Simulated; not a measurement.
Consider Ir in the fcc (Cu type) structure (space group Fm-3m, No. 225; a = 3.871 Å; relaxed with 0.1 eV smearing). Axes: x, y, z lie along the cube axes.

One thing is altered: the cell is compressed by 4.76 % along x with no lateral relaxation, atoms relaxed at fixed cell.

Levels (PAW, earlier PAW set): PBE (420 eV, without spin-orbit coupling); r2SCAN (500 eV, without spin-orbit coupling).

The geometry is relaxed with PBE.

- PBE pressure = 19.7 GPa

With r2SCAN at the same geometry, the pressure decreases by 7.44 GPa to 12.2 GPa.

Single points use the geometry relaxed with PBE. Their cutoffs differ, which shifts pressures a little. The cells carry an imposed strain or load. Whether these cells are dynamically stable was not tested. All final runs are without spin polarisation.
